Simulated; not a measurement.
The starting structures come from a database of crystals and need not be the phases stable at ambient conditions.

 Where the default PAW files enter, the runs use the earlier of the program's two default sets.

## Evanescent states of IrF$_{3}$ (R-3c, not sure to be the ambient phase, 8 atoms a cell, 12.2 Å³ an atom, -2 GPa at this level) along the normal of (110)

These are r2SCAN (plane waves, PAW) values and carry that method's errors.

No gap correction and no spin-orbit coupling.

Energies count from the valence-band top; κ is the least over a 6×4 mesh across the current.

| E (eV) | κ (1/Å) | where |
|---|---|---|
| 0.04 | 0.166 | Γ |
| 0.14 | 0.282 | Γ |
| 0.23 | 0.361 | Γ |
| 0.32 | 0.421 | off Γ |
| 0.41 | ___ | Γ |
| 0.49 | ___ | Γ |
| 0.58 | ___ | Γ |
| 0.68 | ___ | Γ |
| 0.77 | ___ | Γ |
| 0.85 | ___ | off Γ |
| 0.94 | ___ | off Γ |
| 1.03 | ___ | off Γ |
| 1.12 | ___ | off Γ |
| 1.22 | ___ | off Γ |
| 1.30 | 0.375 | off Γ |
| 1.40 | 0.357 | off Γ |
| 1.49 | 0.328 | off Γ |
| 1.57 | 0.239 | off Γ |

Q: What belongs in the gaps?

A: 
- 0.41, κ (1/Å): 0.429
- 0.49, κ (1/Å): 0.429
- 0.58, κ (1/Å): 0.429
- 0.68, κ (1/Å): 0.428
- 0.77, κ (1/Å): 0.425
- 0.85, κ (1/Å): 0.422
- 0.94, κ (1/Å): 0.416
- 1.03, κ (1/Å): 0.410
- 1.12, κ (1/Å): 0.401
- 1.22, κ (1/Å): 0.390
